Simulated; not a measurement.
```
CELL_PARAMETERS angstrom
      3.21813     0.00000     0.00000
      0.00000     5.24372     0.00000
      0.00000     0.00000    21.20147
ATOMIC_POSITIONS crystal
  Si 0.00000 0.00388 0.00032
  C  0.00000 0.37017 0.00197
  Si 0.50000 0.49540 0.04130
  C  0.50000 0.87201 0.03919
  Si 0.50000 0.99864 0.12426
  C  0.50000 0.37315 0.12596
  Si 0.00000 0.49772 0.16626
  C  0.00000 0.87279 0.16478
  Si 0.00000 0.99845 0.24927
  C  0.00000 0.37309 0.25058
  Si 0.50000 0.49820 0.29111
  C  0.50000 0.87302 0.28988
  Si 0.50000 0.99833 0.37425
  C  0.50000 0.37307 0.37542
  Si 0.00000 0.49833 0.41603
  C  0.00000 0.87307 0.41486
  Si 0.00000 0.99820 0.49917
  C  0.00000 0.37302 0.50039
  Si 0.50000 0.49845 0.54101
  C  0.50000 0.87309 0.53969
  Si 0.50000 0.99772 0.62402
  C  0.50000 0.37279 0.62550
  Si 0.00000 0.49864 0.66602
  C  0.00000 0.87315 0.66432
  Si 0.00000 0.99540 0.74898
  C  0.00000 0.37201 0.75109
  Si 0.50000 0.50388 0.78996
  C  0.50000 0.87017 0.78831
  Al 0.50000 0.01478 0.87516
  N  0.50000 0.39529 0.87146
  Al 0.00000 0.51478 0.91512
  N  0.00000 0.89529 0.91882
```

The numbers are results of PBE (plane waves to 420 eV, PAW), not measurements. Scalar-relativistic, without spin–orbit coupling; PBE gaps are too small against experiment. Its k-point mesh 7×5×1, Fermi–Dirac width 0.01 eV.

Task: This cell holds two materials in layers. Name them, and give its gap.

Result: A (10-10) superlattice of 7 layers of SiC and 1 of AlN (both in the wurtzite type), in-plane lattice that of GaN; the cell holds Si14C14Al2N2 (SiC held in this type, which need not be the stable form).
| Property | Value |
|---|---|
| strain of bulk SiC held on this lattice, in plane and along the normal | +4.08 and +3.34 %, then -1.06 % |
| strain of bulk AlN held on this lattice, in plane and along the normal | +2.81 and +4.50 %, then -1.88 % |
| PBE gap of the superlattice over the mesh and listed points off it | 2.18 eV |
